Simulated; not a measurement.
```xyz
32
Lattice="6.3638 0.0000 0.0000 -3.1819 5.5112 0.0000 0.0000 0.0000 10.2529" Properties=species:S:1:pos:R:3 pbc="T T T"
Al     0.0387     1.8594     0.1229
Al     0.0259     1.8520     5.0191
Al    -1.5909     4.5926    -0.0483
Al    -1.5909     4.5926     5.1014
Al     3.1432     1.8594     0.1229
Al     3.1560     1.8520     5.0191
Al     1.5909     4.5479     0.1229
Al     1.5909     4.5628     5.0191
Al     1.5909     0.9010     2.5748
Al     1.5909     0.9592     7.6098
Al    -0.0152     3.6829     2.5748
Al     0.0353     3.6538     7.6098
Al     4.7728     0.9185     2.4809
La     4.7728     0.9185     7.7993
Al     3.1971     3.6829     2.5748
Al     3.1466     3.6538     7.6098
N      0.0421     1.8614     2.0211
N      0.1778     1.9397     6.8971
N     -1.5909     4.5926     1.8948
N     -1.5909     4.5926     7.0697
N      3.1398     1.8614     2.0211
N      3.0041     1.9397     6.8971
N      1.5909     4.5440     2.0211
N      1.5909     4.3873     6.8971
N      1.5909     0.8865     4.4646
N      1.5909     0.9351     9.6082
N     -0.0277     3.6901     4.4646
N      0.0143     3.6658     9.6082
N      4.7728     0.9185     4.4817
N      4.7728     0.9185    10.1438
N      3.2096     3.6901     4.4646
N      3.1675     3.6658     9.6082
```

Methods: PBE (plane waves to 420 eV, PAW); HSE06 (plane waves to 420 eV, PAW). Geometries and values that name no level are of the first. Spin–orbit coupling is left out; PBE gaps are too small against experiment. Its k-point mesh 4×4×2, Fermi–Dirac width 0.01 eV. HSE06 ran on meshes of its own (3×3×2); its edges and gaps are taken over the mesh and over extra points off it, mostly where PBE has its edges.

Question: Give the composition and order of this alloy cell, and its volume, bond lengths and gap.

Answer: A 32-atom cell of (Al,La)N started in the wurtzite structure, site fractions Al 0.938, La 0.062, short-range order -0.07 among the nearest mixed sites of the first mixed sublattice (0 is random, a negative value favours unlike neighbours), space group P3m1 at the end, an ordered arrangement that its symmetry holds.
* **volume per atom**: 11.24 Å³
* **Al–N bonds (within 1.22 times the sum of covalent radii)**: 1.924 Å on average, from 1.862 to 2.001 (60)
* **La–N bonds (within 1.22 times the sum of covalent radii)**: 2.472 Å on average, from 2.233 to 3.318 (5, of which the longest is a distant contact along the c axis rather than a bond; it raises the average)
* **structure type**: still wurtzite-like, distorted around La: Al and La each keep four near N neighbours
* **PBE gap over the mesh and listed points off it**: 2.43 eV
* **HSE06 gap (3×3×2 mesh)**: 3.73 eV
